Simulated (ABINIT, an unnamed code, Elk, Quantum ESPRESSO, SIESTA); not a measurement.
## MgCo₂O₄ (C2/m, 7 atoms in the cell) computed with different codes at matched settings

Self-consistent single point.

```
Mg(CoO2)2
1.0
    5.39392    -1.51545     0.00000
    5.39392     1.51545     0.00000
   -2.04615     0.00000     4.52180
Mg Co O
1 2 4
Direct
  0.50000   0.50000   0.50000
  0.78413   0.78413   0.78796
  0.21587   0.21587   0.21204
  0.86423   0.86423   0.52128
  0.13577   0.13577   0.47872
  0.36345   0.36345   0.06053
  0.63655   0.63655   0.93947
```
Moments meant for the start (each program seeds them in its own way; μB, in the order of the atoms Mg Co Co O O O O): 0.0 3.0 3.0 0.0 0.0 0.0 0.0.

All programs got the same cell, k-point mesh and kind of occupations, and the same starting moments (in the unnamed code's words: kpoints.mp_grid.grid = 5 5 3; magnetization.spin_polarized = true; scf.occupations.method = fermi_dirac; scf.occupations.width = 0.01 eV); potentials, basis and cutoffs are each program's usual ones.

```json
[
 {"code": "ABINIT", "model": "LDA (PW92), PAW (JTH v2.0 LDA PAW)", "pressure (GPa)": "-23.46", "largest force (eV/Å)": "1.908", "size of the net moment (μB/atom)": "0.41", "k-points": "24", "cutoff": "816 eV"},
 {"code": "Elk", "model": "LDA (PW92), all-electron FP-LAPW, Elk's shipped species files, default APW+lo basis", "pressure (GPa)": "–", "largest force (eV/Å)": "–", "size of the net moment (μB/atom)": "0.59", "k-points": "24", "cutoff": "default"},
 {"code": "unnamed code", "model": "LDA (PW92), PAW files made with PBE", "pressure (GPa)": "-27.80", "largest force (eV/Å)": "2.434", "size of the net moment (μB/atom)": "0.00", "k-points": "24", "cutoff": "default"},
 {"code": "SIESTA", "model": "LDA PW92, numerical atomic orbitals DZP, PseudoDojo LDA standard norm-conserving potentials (rewritten from UPF to PSML)", "pressure (GPa)": "-17.93", "largest force (eV/Å)": "1.047", "size of the net moment (μB/atom)": "0.83", "k-points": "38", "cutoff": "grid 300 Ry"},
 {"code": "Quantum ESPRESSO", "model": "LDA (PZ), GBRV 1.5 ultrasoft (LDA) pseudopotentials", "pressure (GPa)": "-16.27", "largest force (eV/Å)": "0.897", "size of the net moment (μB/atom)": "0.89", "k-points": "24", "cutoff": "50 Ry"}
]
```

Size of the force on each atom (eV/Å): Sizes of forces hide their directions.

```csv
code,Mg1,Co2,Co3,O4,O5,O6,O7
ABINIT,0.000,1.394,1.394,0.818,0.818,1.908,1.908
unnamed code,0.000,2.366,2.366,0.919,0.919,2.434,2.434
SIESTA,0.000,0.728,0.728,0.573,0.573,1.047,1.047
Quantum ESPRESSO,0.000,0.588,0.588,0.597,0.597,0.897,0.897
```

A dash marks a value that a program does not give, or that is left out as unsure.

The spread over the programs that give each value: pressure within 11.53 GPa; largest force within 1.537 eV/Å; size of the net moment within 0.89 μB/atom.

The starting cell comes from a database of computed structures (which also holds hypothetical and non-ambient phases and stackings), without a prior relaxation at this level. On the unnamed code's run: The starting moments vanished: the run ended non-magnetic, which need not be the lowest state. The program warned that a starting moment was not kept. The program warned that, by what it read of turns of the moments, another magnetic order lies lower. In the base run, with a pressure of about -27 GPa the cell is away from its equilibrium volume at this level. In the base run, forces exceed 1 eV/Å.

**Question.** Why do the programs differ, and what cannot be compared?

**Answer.** First, the runs ended in different magnetic states. Where pressure and forces are given, the larger the net moment, the less negative the pressure and the smaller the largest force, so these values can't be compared as a test of the programs or potentials. Smaller differences can come from the potentials and from what each basis and cutoff leave unconverged. The zero of total energies and Fermi levels follows the potentials and each program's conventions, so they are not compared here. SIESTA uses small atom-centred bases, whose incompleteness enters pressures, forces and empty levels differently from a plane-wave cutoff. Elk treats all electrons, but the usual bases taken here (sphere radii, linearisation, local orbitals, empty states) were not tested for convergence, so the values are no reference for the others. The unnamed code's pressure is given at a fixed set of plane waves, as the other plane-wave codes print theirs; with its correction for the finite basis it is -27.17 GPa (the shift of 0.63 GPa shows how far the cutoff is from converged). The same LDA comes in different parametrisations, which differ slightly. Site moments depend on each program's spheres or projections; the total moment of the cell does not. The programs reduce the same mesh by symmetry to different extents, which changes the work and not the result.

The shared mesh is coarse (it stands for a supercell whose shortest vector is 15 Å), so the values are not converged in it.

Left out of this page: GPAW (failed or unconverged); FLEUR (stopped by limits of time or memory).

The unnamed code is a quantum-chemistry and plane-wave program.

Keys are those of the unnamed code.
